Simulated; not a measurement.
## O interstitial in NbAs (I4_1md)

The numbers are results of PBE, PAW (plane waves to 420 eV), not measurements. Details: 72-site cell; 4×4×3 shifted k-points; start: void with 3As1Nb nearest; not converged in cell size; the relaxation kept the symmetry of the starting site; relaxed from one start, so a lower configuration may exist; flagged in the runs: a host that isn't quite at rest in this cell.

Neighbours after relaxation, in Å: of the O atom: Nb 1.99, Nb 2.05, Nb 2.05.

Formation energies E_f are those of the neutral cell. Chemical conditions: As-rich (Δμ(O) = -3.15 eV, bounded by Nb2O5 (C2/c); only phases computed here count, gases as isolated molecules at 0 K); Nb-rich (Δμ(O) = -3.71 eV, bounded by Nb2O5 (C2/c); only phases computed here count, gases as isolated molecules at 0 K). Reference phases: O: O2 molecule in a box.

The name describes the start; the neighbours show where the added atom ended.

```csv
charge,moment (μB),largest move off a lattice site (Å),"E_f, As-rich (eV)","E_f, Nb-rich (eV)"
0,not spin-polarised,0.14,1.45,2.01
```

Flagged in the runs: a host that isn't quite at rest in this cell.
